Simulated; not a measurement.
Run on Re3Tc (P6_3/mmc, 8 atoms in the cell): zone-centre phonon calculation.

Method of the run: LDA (PW92), PAW files (plane waves).

```
Re3Tc
1.0
    5.47758     0.00000     0.00000
   -2.73879     4.74372     0.00000
    0.00000     0.00000     4.42934
Tc Re
2 6
Direct
  0.33333   0.66667   0.75000
  0.66667   0.33333   0.25000
  0.16651   0.33303   0.25000
  0.83349   0.66697   0.75000
  0.83349   0.16651   0.75000
  0.16651   0.83349   0.25000
  0.66697   0.83349   0.25000
  0.33303   0.16651   0.75000
```

Reference input (self-consistent single point, DFT, PBEsol, plane waves, PAW files): kpoints.mp_grid.grid = 4 4 5; hamiltonian.xc = pbesol; hamiltonian.pseudopotentials = {kind: paw} (the program's default PAW files); scf.occupations.method = gaussian; scf.occupations.width = 0.2 eV. This run's input differs from it in these lines:

Input:
```diff
@@ -19,3 +19,3 @@
 hamiltonian:
-  xc: pbesol
+  xc: lda
   pseudopotentials:
@@ -27,6 +27,4 @@
     width: 0.2
-output:
-  forces: true
-  eigenvalues: true
-  stress: true
+phonons:
+  method: dfpt
```

The program printed (abridged):

```
SCF iter   1: F=—  HF=-74216.115059 eV  |F-HF|=—  |Δ(HF+E_count)|=         —  Δρ=6.78e-2  dr2=7.67e0  ethr=3.10e-3  ⟨swp⟩=4.9  Hψ=4536  notcnv=0
all-band conjugate gradients solve this SCF's bands
preconditioner: auto → Kerker (q_TF=auto, 2.747 Å⁻¹)
SCF iter   2: F=—  HF=-74214.664739 eV  |F-HF|=—  |Δ(HF+E_count)|=    1.45e0  Δρ=3.65e-2  dr2=2.10e0  ethr=3.10e-3  ⟨swp⟩=2.8  Hψ=2403  notcnv=0  defer=77
   [... lines left out ...]
SCF iter   7: F=—  HF=-74214.113621 eV  |F-HF|=—  |Δ(HF+E_count)|=   4.27e-7  Δρ=5.40e-6  dr2=5.12e-8  ethr=1.51e-9  ⟨swp⟩=2.0  Hψ=2053  notcnv=0  defer=75
SCF iter   8: F=—  HF=-74214.113621 eV  |F-HF|=—  |Δ(HF+E_count)|=   7.28e-9  Δρ=9.02e-7  dr2=7.69e-10  ethr=4.26e-11  ⟨swp⟩=2.0  Hψ=2027  notcnv=0  defer=75
SCF iter   9: F=—  HF=-74214.113621 eV  |F-HF|=—  |Δ(HF+E_count)|=  8.73e-11  Δρ=1.43e-7  dr2=1.58e-11  ethr=1.00e-12  ⟨swp⟩=2.2  Hψ=2076  notcnv=0  defer=75
SCF iter  10: F=-74214.113621 eV  HF=-74214.113621 eV  |F-HF|=1.46e-11  |Δ(HF+E_count)|=  1.46e-11  Δρ=2.52e-8  dr2=5.11e-13  ethr=1.00e-12  ⟨swp⟩=10.9  Hψ=6752  notcnv=0
SCF 1 converged in 10 iterations: F = -74214.113621 eV  dr2 = 5.11e-13
DFPT response loops at Γ: preconditioner auto → Kerker (q_TF=auto, 2.747 Å⁻¹) (partly filled bands, converged f_vac=0.000) …
phonon interpolation: 36 periodic images of 18 blocks of the force constants (a block to an ordered pair of atoms and a translation) lie up to 4.98e-3 Å …
Free energy (F): -74214.113621 eV
Internal energy: -74213.999446 eV  (E = F + TS)
E sigma→0 (E₀):  -74214.056533 eV
Entropy (-TS):   -0.114175 eV (-14.272 meV/atom)
Fermi energy:    23.695780 eV
   [... lines left out ...]
  ASR residual per site (eV/Å²): 4.77e-5 4.77e-5 5.92e-5 5.92e-5 5.01e-5 5.01e-5 5.01e-5 5.01e-5
  Γ frequencies (cm⁻¹): 0.00 0.00 0.00 102.49 102.49 111.02 111.02 112.44 113.44 118.63 127.65 127.65 136.58 136.58 153.27 165.58 165.58 191.56 197.04 213.56 220.49 220.49 232.64 232.64
  non-analytic LO–TO correction: not included (Born effective charges unavailable; polar crystals: no LO–TO splitting at Γ)
```

The run converged in 10 iterations. 

Summary of the result:
| Quantity | Result |
|---|---|
| Free energy E − TS (on the zero of these files) | -74214.1136 eV |
| Fermi level (on the code's own zero) | 23.70 eV |
| Zone-centre frequencies (cm⁻¹; negative means imaginary) | 0, 0, 0, 102, 102, 111, 111, 112, 113, 119, 128, 128, 137, 137, 153, 166, 166, 192, 197, 214, 220, 220, 233, 233 |

The starting cell comes from a database of computed structures (which also holds hypothetical and non-ambient phases and stackings), without a prior relaxation at this level. Its lattice was rescaled by a random factor within 2.5 % of one. Spin polarisation is off.

Cost on one core of a shared machine: roughly 3 min.
